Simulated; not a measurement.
A set of related cells and their band gap.

Cell A: AlN (wurtzite, P6₃mc), 4 atoms in the cell, k-point mesh 12×12×8 on the run's own vectors.
```
CELL_PARAMETERS angstrom
      3.12976     0.00000     0.00000
     -1.56488     2.71045     0.00000
      0.00000     0.00000     5.01740
ATOMIC_POSITIONS crystal
  Al 0.66667 0.33333 0.49924
  Al 0.33333 0.66667 0.99924
  N  0.66667 0.33333 0.88076
  N  0.33333 0.66667 0.38076
```

Cell B: AlN (rock salt, Fm-3m), 2 atoms in the cell; this is a cell whose start was taken from, or built on, an entry of a structure database, and that this text hasn't matched to a measured one, k-point mesh 14×14×14 on the run's own vectors.
```
CELL_PARAMETERS angstrom
      0.00000     2.03489     2.03489
      2.03489     0.00000     2.03489
      2.03489     2.03489     0.00000
ATOMIC_POSITIONS crystal
  Al 0.50000 0.50000 0.50000
  N  0.00000 0.00000 0.00000
```

Plane-wave PAW calculations with the program, its PAW set soft_1, cutoff 500 eV. The structures are at rest with PBE; other levels are single points on them. Neutral cells; Fermi-Dirac smearing of at most 0.05 eV in the solids, energies taken to zero width. The lattices are those relaxed with PBE, so at other levels the solids can be strained. A dispersion term ran beside these levels; it doesn't touch the electrons. Gaps are highest filled to lowest empty Kohn-Sham level on the run's k-point mesh, states of defects and surfaces included; edges off the mesh make the true gap smaller, and under 0.08 eV counts as none; a gap is called direct where the least direct separation is within 0.02 eV of it.

Question: Give the band gap (eV) at the level r2SCAN, cell by cell.

Answer: 
```
cell           r2SCAN
----  ---------------
A       4.67 (direct)
B     5.28 (indirect)
```

With r2SCAN the value of B exceeds that of A by 0.61 eV.
